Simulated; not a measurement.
# Hypothetical fluorite HfGe2 under a change: biaxial strain +3.07 %, plane normal [001], relaxed out of plane

Start from HfGe2 in the fluorite structure (space group Fm-3m, No. 225; a = 6.357 Å; a hypothetical phase, not in the database extracts checked; relaxed with 0.1 eV smearing). Axes: x, y, z lie along the cube axes.

Perturbation: tensile biaxial strain of 3.07 % in the plane normal to [001], as in epitaxy on a mismatched substrate; the out-of-plane cell vector and the atoms relax.

Computed with DFT with PBEsol, PAW potentials and a 420 eV plane-wave cutoff, without spin-orbit coupling, earlier PAW set. Settings: 16×16×16 k-points, 0.1 eV Fermi–Dirac smearing.

- Volume per atom: 20.44 Å³ (base 21.41 Å³)
- Space group: I4/mmm (No. 139) (base Fm-3m (No. 225))
- Shortest interatomic distance: 2.722 Å (base 2.753 Å)
- Energy relative to the base (free energy F): -41 meV/atom
- Pressure (mean of the normal stresses, compression positive): 3.7 GPa (base 0.0 GPa)
- Band gap: zero (base zero)
- Out-of-plane strain: -10.12 %
- Ratio −ε⊥/ε∥: 3.30
- Mean in-plane stress (compression positive): +5.6 GPa

Final structure (turned so that z lies along the plane normal):

```
CELL_PARAMETERS angstrom
      4.63316     0.00000     0.00000
      0.00000     4.63316     0.00000
      2.31658    -2.31658     2.85691
ATOMIC_POSITIONS crystal
  Hf 0.00000 0.00000 0.00000
  Ge 0.75000 0.75000 0.50000
  Ge 0.25000 0.25000 0.50000
```

Stability against distortions was not tested. The final runs are not spin-polarised. Under biaxial strain +3.07 %, plane normal [001], relaxed out of plane the cell ends below the base's energy and its in-plane stress is compressive despite the tensile strain: it has moved along a tetragonal distortion towards a lower-energy structure. The cubic base is therefore not the lowest-energy structure at this level; whether it is unstable to small strains or only metastable is not shown.
